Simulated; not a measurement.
The parent structure is PbSe in the rock salt structure (space group Fm-3m, No. 225; a = 6.2178 Å). Axes: x, y, z lie along the cube axes.

Method: PBE, without spin-orbit coupling.

Base values:

| Item | Result |
|---|---|
| Pressure | -0.01 GPa |
| Volume per atom | 30.05 Å³ |
| Valley order | L along ⟨111⟩ 0.43 eV; a point along ⟨110⟩, about 0.6 Å⁻¹ from Γ 1.22 eV |

Modification: compressive biaxial strain of 0.83 % in the plane normal to [111], as in epitaxy on a mismatched substrate; the out-of-plane cell vector and the atoms relax.

### Question
What happens to the pressure, volume per atom and valley order?

### Answer
The pressure (mean of the normal stresses, compression positive) goes up by 0.40 GPa, from -0.01 GPa to 0.39 GPa; the volume per atom decreases by 0.254 Å³ to 29.79 Å³; the valley order (the lowest conduction-band minima on the path, energy above the VBM, named in the base's zone) becomes L along [1-1-1] 0.31 eV; L along [111] 0.42 eV; a point along [1-10], about 0.6 Å⁻¹ from Γ 1.09 eV (base: L along ⟨111⟩ 0.43 eV; a point along ⟨110⟩, about 0.6 Å⁻¹ from Γ 1.22 eV).

Spin-orbit coupling, missing from the scalar runs, can matter with Pb. The levels and masses belong to the bands next to the band gap. Stability against distortions was not tested.
